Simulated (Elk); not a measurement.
Elk run on Cu (Fm-3m, 1 atom in the cell): self-consistent single point.

Computed with PBE, all-electron FP-LAPW, Elk's shipped species files, APW+lo basis with extra local orbitals (Elk 10.2.4).

```yaml
crystal:
  lattice:
    - [0.00000, 1.77083, 1.77083]
    - [1.77083, 0.00000, 1.77083]
    - [1.77083, 1.77083, 0.00000]
  atoms:
    - { symbol: Cu, position: [0.00000, 0.00000, 0.00000] }
```

Reference input (self-consistent single point, DFT, PBE, all-electron FP-LAPW, Elk's shipped species files, APW+lo basis with extra local orbitals): xctype = 20; rgkmax = 8; stype = 1; swidth = 0.00499791 Ha; ngridk = 11 11 11; vkloff = 0.5 0.5 0.5; gmaxvr = 14 1/bohr; nxlo = 2; lorbcnd = true; rmtscf = 0.92; lmaxi = 3; maxscl = 100. This run's input differs from it in these lines:

```diff
@@ -51,3 +51,3 @@
 ngridk
-  11 11 11
+  18 18 18
```

The program printed (abridged):

```
│ Self-consistent loop started │
│ Loop number : 1 │
 total energy                :     -1644.19015759
│ Loop number : 2 │
 total energy                :     -1644.80997706
RMS change in Kohn-Sham potential (target) :   0.4161999957     (  0.1000000000E-05)
Absolute change in total energy (target)   :   0.6198194663     (  0.1000000000E-03)
│ Loop number : 3 │
 total energy                :     -1646.73899910
RMS change in Kohn-Sham potential (target) :   0.3475647868     (  0.1000000000E-05)
Absolute change in total energy (target)   :    2.083976905     (  0.1000000000E-03)
│ Loop number : 4 │
   [... lines left out ...]
Absolute change in total energy (target)   :   0.1537300955E-02 (  0.1000000000E-03)
│ Loop number : 13 │
 total energy                :     -1655.09518625
RMS change in Kohn-Sham potential (target) :   0.2844314715E-05 (  0.1000000000E-05)
Absolute change in total energy (target)   :   0.2626129733E-03 (  0.1000000000E-03)
│ Loop number : 14 │
 total energy                :     -1655.09511810
RMS change in Kohn-Sham potential (target) :   0.5304595024E-06 (  0.1000000000E-05)
Absolute change in total energy (target)   :   0.2504143595E-05 (  0.1000000000E-03)
Convergence targets achieved

│ Loop number : 15 │

Energies :
 Fermi                       :     0.303599873755
 total energy                :     -1655.09510250

Density of states at Fermi energy :    7.275862270
 (states/Hartree/unit cell)

Estimated indirect band gap :   0.1411076781E-02
 from k-point    125 to k-point    382
Estimated direct band gap   :   0.6320083686E-01
 at k-point    314

Charges :
 core                        :    12.00000000
 valence                     :    17.00000000
 interstitial                :    1.083985929
 muffin-tins (core leakage)
  species :    1 (Cu)
   atom    1                 :    27.91601407     (  0.4685302936E-03)
 total in muffin-tins        :    27.91601407
 total calculated charge     :    28.99487312
 total charge                :    29.00000000
 error                       :   0.5126884704E-02

│ Self-consistent loop stopped │
```

The run converged in 15 iterations. The count includes the last loop, which Elk runs after its targets are met. Against the reference run the total energy rises by 1.9 meV/atom.

The starting cell comes from a database of computed structures (which also holds hypothetical and non-ambient phases and stackings), without a prior relaxation at this level. Its lattice was rescaled by a random factor within 2.5 % of one. Spin polarisation is off. Values depend on the basis (sphere radii, cutoffs, local orbitals), which need not be converged. The log's line on a gap gives a spacing of levels on this mesh, which the program prints for metals too.
